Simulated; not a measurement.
A structure of rock-salt TiN (1 1 1) on ferroelectric LiNbO3 (0 0 1) (film strained to the substrate, started from cuts of the bulks and a machine-learned relaxation) off equilibrium:

```
CELL_PARAMETERS angstrom
      5.19055     0.00000    -0.00115
      2.59528     4.49515    -0.01545
      1.50661     0.28724    24.78155
ATOMIC_POSITIONS crystal
  Li 0.97724 0.96963 0.09493
  Li 0.19840 0.29400 0.55602
  Nb 0.64860 0.63336 0.06713
  Nb 0.29045 0.30131 0.15921
  O  0.96915 0.30079 0.02085
  O  0.33655 0.63871 0.02069
  O  0.96318 0.60306 0.11973
  O  0.67136 0.94392 0.02006
  O  0.60579 0.33821 0.12080
  O  0.34134 0.96161 0.12055
  Li 0.25727 0.30107 0.28344
  Li 0.61525 0.63580 0.19070
  Nb 0.93238 0.96661 0.25419
  Nb 0.57260 0.63146 0.34933
  O  0.24111 0.62590 0.21680
  O  0.59924 0.01091 0.21715
  O  0.23939 0.93310 0.31306
  O  0.98501 0.26877 0.21691
  O  0.88314 0.67673 0.31338
  O  0.62641 0.28976 0.31308
  Li 0.54006 0.63167 0.47483
  Li 0.89872 0.96414 0.37823
  Nb 0.21500 0.29418 0.44431
  Nb 0.85769 0.96080 0.53959
  O  0.52705 0.95202 0.40967
  O  0.88047 0.33767 0.40967
  O  0.51971 0.27594 0.50711
  O  0.26614 0.59987 0.40991
  O  0.18525 0.00304 0.50926
  O  0.90622 0.61086 0.50769
  N  0.42034 0.62933 0.62716
  N  0.76555 0.96317 0.61617
  N  0.08917 0.29451 0.62887
  N  0.06575 0.95789 0.71981
  N  0.40276 0.28923 0.71977
  N  0.73271 0.62683 0.71977
  N  0.70890 0.28779 0.81822
  N  0.04254 0.62000 0.81825
  N  0.37445 0.95445 0.81820
  N  0.35150 0.61770 0.91720
  N  0.68423 0.94988 0.91694
  N  0.01493 0.28578 0.91712
  Ti 0.74317 0.30193 0.66548
  Ti 0.08686 0.62256 0.66609
  Ti 0.41068 0.95610 0.66508
  Ti 0.38834 0.62279 0.76742
  Ti 0.72151 0.95597 0.76759
  Ti 0.05528 0.28913 0.76721
  Ti 0.02962 0.95232 0.86696
  Ti 0.36315 0.28532 0.86690
  Ti 0.69615 0.61872 0.86716
  Ti 0.67045 0.27829 0.96540
  Ti 0.01300 0.61616 0.96540
  Ti 0.33191 0.95896 0.96520
```

These are PBE (plane waves to 420 eV, PAW) values and carry that method's errors. No spin–orbit coupling; the runs are not spin-polarised. Its k-point mesh 6×6×1, Fermi–Dirac width 0.05 eV.

Question: What forces act on the atoms (eV/Å, in the order given), and what is the pressure?

Answer: 
```tsv
atom	Fx	Fy	Fz
Li1	-0.021	0.003	-0.059
Li2	0.008	-0.019	0.044
Nb3	-0.058	-0.093	0.166
Nb4	0.025	-0.045	0.142
O5	0.101	-0.080	-0.214
O6	-0.118	-0.119	-0.119
O7	-0.248	-0.180	-0.162
O8	-0.076	0.049	-0.246
O9	-0.113	0.245	-0.084
O10	0.236	-0.133	-0.167
Li11	-0.002	-0.010	-0.052
Li12	-0.006	-0.003	0.005
Nb13	-0.013	-0.027	-0.290
Nb14	-0.022	-0.018	-0.310
O15	-0.275	0.271	0.021
O16	0.356	0.093	0.019
O17	0.185	-0.416	0.151
O18	-0.101	-0.364	0.021
O19	-0.435	0.042	0.132
O20	0.260	0.383	0.164
Li21	0.003	0.004	0.102
Li22	0.000	-0.012	-0.036
Nb23	-0.034	-0.009	-0.129
Nb24	-0.220	0.075	-0.419
O25	-0.263	0.371	0.095
O26	0.496	0.028	0.103
O27	0.054	-0.520	0.112
O28	-0.184	-0.423	0.071
O29	-0.308	0.207	-0.005
O30	0.390	0.282	0.101
N31	0.071	0.019	0.306
N32	-0.009	0.032	0.075
N33	0.042	-0.011	0.179
N34	0.063	-0.007	-0.522
N35	-0.028	0.039	-0.537
N36	-0.008	-0.016	-0.639
N37	-0.013	-0.009	-0.004
N38	-0.079	0.098	-0.016
N39	0.152	-0.047	-0.001
N40	0.141	0.042	-0.327
N41	-0.048	-0.086	-0.251
N42	-0.028	0.099	-0.313
Ti43	0.246	0.378	-0.179
Ti44	0.198	-0.371	-0.165
Ti45	-0.400	-0.061	-0.119
Ti46	0.093	0.014	0.464
Ti47	-0.058	-0.032	0.123
Ti48	-0.069	0.051	0.469
Ti49	0.016	-0.004	-0.171
Ti50	-0.028	0.029	-0.267
Ti51	-0.017	-0.025	0.271
Ti52	0.084	0.116	0.901
Ti53	-0.066	0.109	0.793
Ti54	0.127	0.059	0.773
```

Pressure: -2.97 GPa.
